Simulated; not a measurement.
## Point defects in Ca

Take a 12-atom supercell of Ca in the fcc (Cu type) structure (space group Fm-3m, No. 225; a = 5.569 Å) at its relaxed geometry as the base.

One neutral defect a cell, atoms relaxed at fixed cell.

Level of theory: r2SCAN, PAW, cutoff 500 eV, without spin-orbit coupling, earlier PAW set.

| variant | pressure | largest displacement of a host atom from its site in the perfect cell |
|---|---|---|
| perfect supercell | 0.0 GPa | – |
| H interstitial (started 2.78 Å from the nearest host atom) | ___ | 0.06 Å |
| Li interstitial (started 2.78 Å from the nearest host atom) | ___ | 0.18 Å |
| Sc on a Ca site | -0.9 GPa | 0.09 Å |
| H interstitial (started 2.41 Å from the nearest host atom), symmetric start | 0.0 GPa | 0.18 Å |
| K on a Ca site | 0.6 GPa | 0.06 Å |

Q: Some entries are withheld; estimate them.

A: 
- H interstitial (started 2.78 Å from the nearest host atom), pressure: -0.5 GPa
- Li interstitial (started 2.78 Å from the nearest host atom), pressure: 1.2 GPa

In so small a cell the defect repeats every few ångströms: this is an ordered compound, not a dilute defect. Defects with a symmetric start kept the site's symmetry and may sit on a saddle; the others started slightly shaken. All final runs are without spin polarisation.
